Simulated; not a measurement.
Run on NbC (I4mm, 2 atoms in the cell): relaxation of the atoms.

Computed with PBE (plane waves, PAW).

The change in words: one atom moved by 0.15 angstrom; relax: default → atoms; relax.f_tol: default → 0.02 eV/Å. Reference geometry:
```
CELL_PARAMETERS angstrom
      0.00000     2.22830     2.22830
      2.22830     0.00000     2.22830
      2.22830     2.22830     0.00000
ATOMIC_POSITIONS crystal
  Nb 0.00000 0.00000 0.00000
  C  0.50000 0.50000 0.50000
```

Reference input (self-consistent single point, DFT, PBE, plane waves, default PAW files): basis.ecutwfc = 420 eV; kpoints.mp_grid.grid = 13 13 13; hamiltonian.xc = pbe; hamiltonian.pseudopotentials = {kind: paw} (the program's default PAW files); scf.occupations.method = fermi_dirac; scf.occupations.width = 0.1 eV. This run's input differs from it in these lines:

```diff
@@ -7,3 +7,3 @@
   atoms:
-    - { symbol: Nb, position_ang: [0.000000, 0.000000, 0.000000] }
+    - { symbol: Nb, position_ang: [-0.000000, -0.000000, 0.150000] }
     - { symbol: C, position_ang: [2.228295, 2.228295, 2.228295] }
@@ -22,2 +22,4 @@
     width: 0.1
+relax:
+  f_tol: 0.02
 output:
```

Output, abridged:

```
   [... SCF lines of the steps left out ...]
relax step   1: F+E_penalty+E_count = -4804.19344900 eV  Δ(F+E_penalty+E_count) = +0.000e0 eV  max|allowed force component| = 1.736e0 eV/Å  Δτ_max = 0.0000 Å  (6 SCF iters, dr2 threshold 1.00e-5 eV, accepted)
relax step   2: F+E_penalty+E_count = -4804.29187899 eV  Δ(F+E_penalty+E_count) = -9.843e-2 eV  max|allowed force component| = 8.092e-1 eV/Å  Δτ_max = 0.0390 Å  (6 SCF iters, dr2 threshold 1.00e-4 eV, accepted)
relax step   3: F+E_penalty+E_count = -4804.32115121 eV  Δ(F+E_penalty+E_count) = -2.927e-2 eV  max|allowed force component| = 3.440e-3 eV/Å  Δτ_max = 0.0358 Å  (6 SCF iters, dr2 threshold 4.09e-5 eV, accepted)
relax step   4: F+E_penalty+E_count = -4804.32115121 eV  Δ(F+E_penalty+E_count) = -3.547e-11 eV  max|allowed force component| = 3.435e-3 eV/Å  Δτ_max = 0.0000 Å  (6 SCF iters, accepted)
the relaxation is at rest under the 8 symmetry operations that the run kept from its start: a minimum is not shown …
Stability not checked: this state was not tested for a lower state beside it, because too few of the mixer's solves of this state at the end of the SCF gave a …
Free energy (F): -4804.321151 eV
Internal energy: -4804.298547 eV  (E = F + TS)
E sigma→0 (E₀):  -4804.309849 eV
Entropy (-TS):   -0.022605 eV (-11.302 meV/atom)
Fermi energy:    18.974660 eV
--- Forces (eV/Å), atoms counted from 1 ---
  atom   1  Nb    -0.00000000    -0.00000000    -0.00343514
   [... lines left out ...]
--- Relaxed structure (4 steps of the walk, 4 accepted, 0 SCFs on fresh bases) ---
  F+E_penalty+E_count = -4804.32115121 eV   max|allowed force component| = 3.435e-3 eV/Å
  atoms:
    - { symbol: Nb, position: [0.016863002547916686, 0.016863002547916686, -0.016863002547916686] }
    - { symbol: C, position: [0.5167950184950781, 0.5167950184950781, 0.48320498150492186] }
```

The run converged.  The full log also holds: “iter 5 did not close the SCF: its close was put off for the readings that it lacked (scf_convergence_deferred on its scf_iter line)”. The full log also holds: “iter 4 did not close the SCF: its close was put off for the readings that it lacked (scf_convergence_deferred on its scf_iter line)”.

Summary of the result:
Free energy E − TS (on the zero of these files): -4804.3212 eV
Fermi level (on the code's own zero): 18.97 eV
Pressure: 6.04 GPa
Largest force (vector length): 0.003 eV/Å
Relaxation steps: 4

The starting cell has typed, rounded lattice constants, without a prior relaxation at this level. Its lattice was rescaled by up to half a per cent. For this run, on top of that: one atom moved by 0.15 angstrom. Spin polarisation is off. The relaxation keeps the symmetry of its start, so its end need not be a minimum. The program's pressure includes its estimate of the finite-basis (Pulay) stress.

Keys are those of the program.
